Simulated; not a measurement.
Step by step: energy of the reaction between neutral defects in GaAs (zinc blende, F-43m)

Consider the energy of the reaction between neutral defects in GaAs (zinc blende, F-43m). Reaction: cell B + H2 (gas) → cell A. The sign is products less reactants.

A: a supercell of 64 sites of GaAs (zinc blende, F-43m) with an NH2 group in place of one As atom (both N–H distances 1.03 Å, the two H 1.6 Å apart); spin state with PBE: run without spin.

B: a supercell of 64 sites of GaAs (zinc blende, F-43m) with N on an As site (4 Ga at 2.08 Å); spin state with PBE: run without spin.

Method: PAW, neutral cells at 0 K with nuclei at rest, on structures from PBE+D3(BJ). The program runs with its PAW set soft_1. Other levels take these structures. The lattices are those relaxed with PBE+D3(BJ), so at other levels the solids can be strained. Larger cells are relaxed from a start prepared with the learned potential CHGNet till forces fall under 0.03 eV/Å, which some starts already meet. A dispersion term (D3(BJ), or D4 for r2SCAN) was computed beside these levels and is taken off wherever the name lacks it. Cell A has symmetry Cmm2 within 0.02 Å and got no random move, so less symmetric positions, which may lie lower, weren't tried.

Total energies of the cells in eV, at zero smearing width. They compare only within one column; the weights balance every element.

```json
[
 {"cell": "A: GaAs:(NH2)_As", "atoms": "66", "weight": "+1", "PBE": "-272033.32008"},
 {"cell": "B: GaAs:N_As", "atoms": "64", "weight": "−1", "PBE": "-272002.18312"},
 {"cell": "H2 (gas)", "atoms": "2", "weight": "−1", "PBE": "-31.74397"}
]
```

PBE: (-272033.32008) − (-272002.18312) − (-31.74397) = 0.607 eV.

What follows from the PBE value: Per mole of the reaction as written, 0.607 eV × 96.485 = 58.6 kJ.
